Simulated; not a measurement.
**CF2 on the 1x1 (110) surface of bcc Mo, one in a 2x2 cell, started at the site 'hollow Mo-Mo-Mo'**

Level of theory: PBE (plane waves to 420 eV, PAW).

Set-up: 19 atoms, 6.5 Å thick at the start under the adsorbate (thin: gaps and levels are the slab's own); mesh 6x6x1; 0.1 eV smearing; dipole correction on; 8 atoms held, the rest relaxed; no symmetry held; no spin, no spin-orbit, no U, no dispersion correction. At the end one F has split off: the carbon of the remaining CF is bonded to 3 Mo, and the split-off F bridges one of these and a Mo that is bonded to the carbon of the neighbouring cell. In PBE this end state is, or lies within 0.03 eV of, the lowest of the starts that converged.

The energy of the end state, in which the adsorbate came apart, against CF4(g) − F2(g) is 3.12 eV. The work function of the top face is 5.68 eV, the change of the work function is 1.09 eV and the change of the step from the bottom to the top vacuum level, against the clean slab comes out as 1.15 eV. The energy released by relaxation is 2.63 eV and the height of the binding atom over the mean of the host atoms within 0.3 Å of the top one comes out as 1.317 Å. The largest move of a host atom is 0.15 Å and the cost is around 80 core-minutes (rough).

A negative adsorption energy means that the adsorbate is more stable on the surface than in its reference.
